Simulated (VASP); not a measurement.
**GaN: band gap against strain**

GaN (wurtzite, P6_3mc, 11.756 Å³/atom and stress up to 0.19 GPa in the relaxed cell, c along z) under a strain ε along a direction in the basal plane (axis x), the other axes held. PBE in VASP (plane waves, PAW), 600 eV, 12×12×6 Γ-centred mesh, Gaussian smearing 0.05 eV; ions are relaxed, or left where forces stay under 0.02 eV/Å, within the symmetry of each cell. Gaps are the smallest on the run's k-mesh, which can miss an edge that lies off it, without spin-orbit coupling; in all rows the valence edge lies at Γ and the conduction edge at Γ.

Here s stands for strain and Eg for gap.

| strain (%) | gap (eV) |
|---|---|
| -3.00 | ? |
| -1.50 | 1.747 |
| -1.00 | 1.739 |
| -0.50 | 1.730 |
| 0.00 | 1.720 |

Fit Eg of the 4 rows that show it with a straight line. Means: s -0.75000, Eg 1.7340. About the means, the sum of products is -0.022500 and the sum of squares of s is 1.2500; the slope is their ratio. Least squares gives Eg = 1.7205 - 0.01800·s. Residuals (row less fit): -0.0005, 0.0005, 0.0005, -0.0005; standard error 0.0007 (degrees of freedom: 2). Over these rows the gap moves by -1.80 ± 0.06 eV per unit strain.

### Question
Estimate the missing Eg (s = -3.00); what did the run itself give?

### Answer
Eg = 1.7205 - 0.01800 × (-3.0) = 1.7745 eV. The calculation gives 1.760 eV, 0.0145 eV below the prediction (36.2 % of the range of Eg in the table). The row lies outside the fitted rows, so this is an extrapolation. From the scatter of the fitted rows alone, a prediction at this place has a standard error of 0.0016 eV, so the miss is 9.1 times that.

A polynomial of degree 2 through the 6 other runs of the series gives 1.760 there, so most of the miss is curvature that the fit leaves out. Rows are the converged runs of the series near zero and its far end; series whose fitted rows scatter by over a few per cent of the range, as at a crossing or softening among them, aren't shown in this form, nor equations of state whose B0' disagrees with the runs' pressures. Most that stay on the fit to the last digits aren't either.
